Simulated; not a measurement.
**How far PBE and PBEsol part for KZnF3**

The parent structure is KZnF3 in the cubic perovskite structure (space group Pm-3m, No. 221; a = 4.128 Å).

(Cell as relaxed with PBE.)

Levels (PAW, earlier PAW set): PBE (420 eV, no SOC); PBEsol (420 eV, spin-orbit coupling left out).

Each level relaxes its own structure.

| quantity | PBE | PBEsol |
|---|---|---|
| volume per atom | 14.07 Å³ | (withheld) |
| lattice parameter a | 4.128 Å | (withheld) |
| band gap | 3.71 eV | (withheld) |
| gap character | indirect, R → Γ | (withheld) |
| electron mass | 0.44 mₑ | (withheld) |

Question: What does PBEsol give?

Answer: 
- volume per atom, PBEsol: 13.32 Å³
- lattice parameter a, PBEsol: 4.053 Å
- band gap, PBEsol: 3.70 eV
- gap character, PBEsol: indirect, R → Γ
- electron mass, PBEsol: 0.44 mₑ

PBE's volume per atom lies 0.75 Å³ above PBEsol's (5.6 %); PBE's lattice parameter a lies 0.075 Å above PBEsol's (1.8 %); the two agree on the gap character and electron mass. Neither level is exact; PBEsol is the comparison here, not a measurement.

Masses are band curvatures over ±0.01 Å⁻¹ around the edge. No phonon test of stability was made. Many cubic perovskites are stable only at high temperature; tilts and polar distortions were not tested.
